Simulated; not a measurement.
## The (311) surface of silicon in its 1x1 cell, relaxed from an ideal cut (the real face may reconstruct), outermost plane spacing 0.41 Å in the ideal cut (one of several cuts of this face)

Computed with PBE (plane waves to 420 eV, PAW).

Slab: 16 atoms, 12.0 Å thick at the start; k 7x4x1, smearing 0.025 eV, dipole-corrected; all atoms relaxed; held to the part of the start's symmetry that mesh and held atoms allow; no spin (no spin-polarised run to compare, though such a face may carry moments), no spin-orbit, no U. The slab shows no gap over 0.04 eV on its mesh.

```yaml
surface energy (mean of both faces): 1.65 J/m²
surface_energy_before_relaxation: 2.01 J/m²
work_function_of_the_top_face: 4.66 eV
ionisation potential (bulk valence edge below the top vacuum level): 5.00 eV
energy_released_by_relaxation: 1.10 eV
cost: roughly 3 core-minutes
```
